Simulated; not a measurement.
Results of dielectric-dependent PBEsol hybrid (plane waves, PAW) for ZrSeS (P3m1, No. 156, 3 atoms in the cell; start mp-1215215).

Numerical settings: plane-wave cutoff 460 eV, 9×9×4 k mesh (along the axes of the cell as run), Fermi–Dirac smearing 0.01 eV, exact-exchange fraction 0.076 as found, scalar-relativistic PAW data made under PBE.

Cell (relaxed with PBE-D3(BJ)):

```cif
data_SSeZr
_chemical_formula_sum 'Zr1 Se1 S1'
_space_group_name_H-M_alt 'P 1'
_space_group_IT_number 1
_cell_length_a 3.68545
_cell_length_b 3.68545
_cell_length_c 5.88674
_cell_angle_alpha 90.000
_cell_angle_beta 90.000
_cell_angle_gamma 120.000
loop_
_space_group_symop_operation_xyz
  'x, y, z'
loop_
_atom_site_label
_atom_site_type_symbol
_atom_site_fract_x
_atom_site_fract_y
_atom_site_fract_z
_atom_site_occupancy
Zr1 Zr 0.00000 0.00000 0.01359 1
Se1 Se 0.66667 0.33333 0.73379 1
S1 S 0.33333 0.66667 0.25262 1
```

Q: Give the computed band gap and smallest direct gap on the k points sampled.

A: 
band gap: 0.72 eV
smallest direct gap on the k points sampled: 1.56 eV

Note: cell and atoms aren't relaxed at this level (largest force component 0.27 eV/Å, pressure -0.7 GPa); the layer spacing is that of PBE-D3(BJ), which includes dispersion.

Spin–orbit coupling is not included.

The computed numbers hold no vibrational or temperature effects.

Cost on a shared machine: very roughly 90 core-minutes.

A start named mp-… is a Materials Project structure, which need not be a measured phase.
